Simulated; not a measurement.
The parent structure is AlP in the zinc blende structure (space group F-43m, No. 216; a = 5.508 Å). Axes: x, y, z lie along the cube axes.

Computed with DFT with PBE, PAW potentials and a 420 eV plane-wave cutoff, no spin-orbit coupling.

For the base:

The pressure comes out as 0.00 GPa.

Now apply this change: biaxial strain −2.70 %, plane normal [001], relaxed out of plane (Cartesian); in-plane vectors clamped, the third vector and the atoms free.

How does this affect the energy relative to the base and pressure?

The energy goes up by 13 meV/atom; the pressure (mean of the normal stresses, compression positive) goes from zero to 2.48 GPa.

Whether these cells are dynamically stable was not tested.
